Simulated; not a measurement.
## Ir, response to strain

Base system: Ir in the fcc (Cu type) structure (space group Fm-3m, No. 225; relaxed with 0.1 eV smearing).

```
Ir
1.0
    0.00000     1.93563     1.93563
    1.93563     0.00000     1.93563
    1.93563     1.93563     0.00000
Ir
1
Direct
  0.00000   0.00000   0.00000
```

Cartesian axes are those of the cell as printed.

Strains are applied to the cell and any free atomic positions relax; under biaxial strain the out-of-plane vector relaxes too; under stress the whole cell relaxes.

Levels (PAW, earlier PAW set): PBE (420 eV, spin-orbit coupling left out); PBEsol (420 eV, no spin-orbit coupling).

The base cell above is that of PBE; each level relaxes its own structures.

Notes on the quantities. energy relative to the base: free energy F.

| case | energy relative to the base, PBE | energy relative to the base, PBEsol |
|---|---|---|
| biaxial strain −3.74 %, plane normal [001], relaxed out of plane | +90 meV/atom | +96 meV/atom |
| biaxial strain −0.74 %, plane normal [001], relaxed out of plane | +3.2 meV/atom | +3.4 meV/atom |
| biaxial strain −3.50 %, plane normal [110], relaxed out of plane | +89 meV/atom | +95 meV/atom |
| isotropic strain +3.37 % | +140 meV/atom | +151 meV/atom |
| uniaxial strain ε_xx = −4.46 % | +58 meV/atom | +62 meV/atom |
| uniaxial strain ε_xx = −2.89 % | +23 meV/atom | +25 meV/atom |
| uniaxial strain ε_xx = +5.96 % | +82 meV/atom | +88 meV/atom |
| uniaxial strain ε_zz = +3.14 % | +24 meV/atom | +26 meV/atom |
| uniaxial strain ε_zz = +3.58 % | +31 meV/atom | +33 meV/atom |
| uniaxial stress, 3 GPa tension along x | +0.9 meV/atom | +0.8 meV/atom |
| uniaxial stress, 8 GPa tension along x | +6.6 meV/atom | +5.8 meV/atom |
| tensor shear ε_xz = +0.53 % | +1.3 meV/atom | +1.4 meV/atom |

The two levels differ by at most about 11 meV/atom. They put the cases in the same order.

Beyond what the load breaks, stability against distortions was not tested. All final runs are without spin polarisation.
